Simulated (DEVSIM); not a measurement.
Device: illuminated In0.49Ga0.51P p-on-n cell, one wavelength, at 300 K.

```csv
layer (left to right),material,thickness (μm),Nd (cm⁻³),Na (cm⁻³),τn (s),τp (s),absorption coefficient (cm⁻¹)
1,In0.49Ga0.51P,0.660,-,1.5e18,8.3e-10,1.3e-8,96000
2,In0.49Ga0.51P,4.20,5.8e15,-,1.8e-8,1.8e-8,96000
```

Left contact: ohmic, minority electron recombination velocity 20000 cm/s. Right contact: ohmic, minority hole recombination velocity 4e5 cm/s. Voltage is applied to the left contact. Recombination: SRH at mid-gap, radiative, Auger. Light enters at the left, 3.6e17 photons cm⁻² s⁻¹, one pass, no reflection. Mobility is μmin + (μ − μmin)/(1 + (N/Nref)^α).

This is a model device: material constants are rounded textbook-type values typed into the input, and sizes, dopings and lifetimes were drawn at random. Values at 300 K.

| parameter | In0.49Ga0.51P |
|---|---|
| gap (eV) | 1.89 |
| affinity (eV) | 4 |
| permittivity | 11.8 |
| Nc (cm⁻³) | 9e17 |
| Nv (cm⁻³) | 1.3e19 |
| μn (cm²/Vs) | 1500 |
| μp (cm²/Vs) | 80 |
| μn,min | 400 |
| μp,min | 15 |
| Nref,n | 2e16 |
| Nref,p | 1.5e17 |
| αn | 0.7 |
| αp | 0.8 |
| B (cm³/s) | 1e-10 |
| Cn (cm⁶/s) | 3e-30 |
| Cp (cm⁶/s) | 3e-30 |

DEVSIM, 1D drift-diffusion, Boltzmann statistics, complete ionisation; no tunnelling, impact ionisation, image-force lowering or self-heating.

The minority lifetime in layer 2 was swept, all else fixed.

| minority lifetime in layer 2 (s) | open-circuit voltage (V) | fill factor | largest power (mW/cm²) | dark forward voltage at 1 A/cm² (V) |
|---|---|---|---|---|
| 5.4e-10 | 1.351 | 0.87 | 50.4 | 1.458 |
| 1.8e-9 | 1.373 | 0.88 | 51.5 | 1.472 |
| 5.4e-9 | 1.391 | 0.88 | 52.5 | 1.485 |
| 1.8e-8 | 1.409 | 0.89 | 53.6 | 1.500 |
| 5.4e-8 | 1.423 | 0.90 | 54.4 | 1.511 |
| 1.8e-7 | 1.431 | 0.90 | 55.1 | 1.518 |
| 5.4e-7 | 1.435 | 0.90 | 55.5 | 1.521 |

From the first row to the last the open-circuit voltage goes from 1.351 to 1.435. From the first row to the last the fill factor goes from 0.87 to 0.90.
